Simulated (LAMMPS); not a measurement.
Film growth with the substrate temperature varied; first case: 320 Si atoms arriving one at a time, 3 ps apart with 0.2 eV each, on 1157 Å² of the (001) face of Ge (diamond structure) held at 240 K.

Model: classical MD, pair style tersoff, file SiCGe.tersoff (SiCGe.tersoff-Si(D)-Ge); code LAMMPS.

| T (K) | crystalline share | film | roughness | height | below the old surface |
|---|---|---|---|---|---|
| 240 | 0.065 | disordered | 2.5 Å | 7.7 Å | 0 of 308 |
| 480 | 0.056 | disordered | 2.1 Å | 7.5 Å | 1 of 313 |
| 730 | 0.070 | disordered | 2.3 Å | 6.9 Å | 2 of 298 |

Caution: growth rates of MD are many orders above those of real deposition.

Caution: the (001) face starts bulk-cut, without dimer rows.
